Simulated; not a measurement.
## NiGe (0 0 1) on Si0.875Ge0.125, ordered (0 0 1), Sb on 2 of 4 substrate sites at each interface (film strained to the substrate, started from cuts of the bulks and a machine-learned relaxation; slabs Ge4Si36Sb4 and Ni18Ge24, which can lie off the formulas)

A periodic stack without vacuum, NiGe (0 0 1) on Si0.875Ge0.125, ordered (0 0 1), Sb on 2 of 4 substrate sites at each interface (film strained to the substrate, started from cuts of the bulks and a machine-learned relaxation; slabs Ge4Si36Sb4 and Ni18Ge24, which can lie off the formulas): substrate slab Ge4Si36Sb4, film Ni18Ge24, surface cells [[0, -1], [2, -1]] and [[1, 0], [1, 3]], film strained by +2.0 and +5.2 %, outermost planes Si/Si and Ge/Ge as cut, which need not be the usual terminations and can put a slab off its formula.

The start was prepared with a machine-learned potential, and the result is one local minimum, with the in-plane cell held and forces under 0.04 eV/Å; the film can end far from its bulk form.

Level of theory: PBE (plane waves to 420 eV, PAW). Scalar-relativistic, without spin–orbit coupling; the runs are not spin-polarised. Its k-point mesh 5×3×1, Fermi–Dirac width 0.05 eV.

interface area: 60.5 Å²
period: 26.66 Å
heights between the nearest atoms of the two slabs at the two interfaces: 1.08 and 1.15 Å
Ge–Sb contacts across the interfaces within 1.22 times the sum of covalent radii: 7, mean 2.83 Å
Ge–Si contacts across the interfaces within 1.22 times the sum of covalent radii: 5, mean 2.62 Å
Ni–Si contacts across the interfaces within 1.22 times the sum of covalent radii: 1, mean 2.45 Å

```
CELL_PARAMETERS angstrom
      5.49932    -0.00023     0.10614
      5.49777    11.00011     0.20614
      0.52545     3.90217    26.71588
ATOMIC_POSITIONS crystal
  Ge 0.08132 0.95453 0.18494
  Ge 0.57474 0.45699 0.18371
  Si 0.34169 0.20673 0.18652
  Si 0.83389 0.70002 0.18441
  Sb 0.80402 0.09195 0.03105
  Sb 0.07422 0.66895 0.02108
  Si 0.91538 0.38855 0.02538
  Si 0.33760 0.92902 0.02491
  Si 0.55247 0.98311 0.08520
  Si 0.04605 0.48576 0.08068
  Si 0.84223 0.24417 0.08421
  Si 0.30909 0.75550 0.07763
  Si 0.21149 0.10173 0.13642
  Si 0.68757 0.60313 0.13023
  Si 0.44795 0.34784 0.13043
  Si 0.94981 0.84291 0.13320
  Ge 0.12483 0.87698 0.39386
  Ge 0.62407 0.37814 0.39323
  Si 0.37669 0.12306 0.38826
  Si 0.86238 0.62835 0.38972
  Si 0.71674 0.06172 0.23822
  Si 0.20991 0.55990 0.23748
  Si 0.97098 0.31105 0.23633
  Si 0.47366 0.80647 0.23652
  Si 0.60497 0.91409 0.28757
  Si 0.10296 0.41465 0.28874
  Si 0.85480 0.16731 0.28801
  Si 0.34812 0.66592 0.28796
  Si 0.23838 0.02044 0.33787
  Si 0.73507 0.52268 0.33833
  Si 0.48984 0.27046 0.33971
  Si 0.98538 0.77131 0.34007
  Si 0.74015 0.98569 0.44410
  Si 0.23872 0.49203 0.44255
  Si 0.03069 0.22547 0.44162
  Si 0.52113 0.72821 0.44595
  Si 0.67580 0.82704 0.49785
  Si 0.17683 0.33054 0.49070
  Si 0.86302 0.09975 0.49202
  Si 0.34291 0.60503 0.49575
  Sb 0.23366 0.90859 0.55016
  Sb 0.72875 0.40324 0.54256
  Si 0.56554 0.22383 0.54894
  Si 0.05067 0.71541 0.55865
  Ni 0.37640 0.30990 0.67383
  Ni 0.03603 0.64939 0.64877
  Ni 0.70258 0.97423 0.67323
  Ni 0.87779 0.28921 0.69300
  Ni 0.53762 0.63630 0.68462
  Ni 0.19406 0.97925 0.69290
  Ge 0.57571 0.27481 0.75639
  Ge 0.23118 0.61458 0.74689
  Ge 0.90081 0.94923 0.75630
  Ge 0.00008 0.46748 0.70587
  Ge 0.67001 0.79138 0.70590
  Ge 0.35120 0.12559 0.71724
  Ge 0.50030 0.47297 0.64888
  Ge 0.14619 0.82518 0.65325
  Ge 0.79265 0.14985 0.64181
  Ge 0.12793 0.27835 0.61509
  Ge 0.68323 0.64133 0.59917
  Ge 0.36402 0.04118 0.60979
  Ni 0.40357 0.23412 0.88434
  Ni 0.07217 0.55664 0.87750
  Ni 0.72503 0.89980 0.87857
  Ni 0.20120 0.43419 0.79312
  Ni 0.87423 0.76149 0.79391
  Ni 0.53725 0.09650 0.80319
  Ni 0.70524 0.44017 0.76763
  Ni 0.36817 0.77120 0.76800
  Ni 0.03649 0.10524 0.77512
  Ni 0.91361 0.23087 0.89971
  Ni 0.58585 0.55846 0.89641
  Ni 0.24707 0.88043 0.89897
  Ge 0.55659 0.28953 0.95728
  Ge 0.48695 0.50088 0.97786
  Ge 0.90444 0.90149 0.95821
  Ge 0.02114 0.37936 0.93084
  Ge 0.71029 0.71202 0.91788
  Ge 0.34964 0.03535 0.93066
  Ge 0.52927 0.41205 0.85288
  Ge 0.18859 0.73170 0.85845
  Ge 0.86740 0.07479 0.86175
  Ge 0.08468 0.26035 0.81747
  Ge 0.74553 0.58984 0.81367
  Ge 0.41343 0.91697 0.81531
```
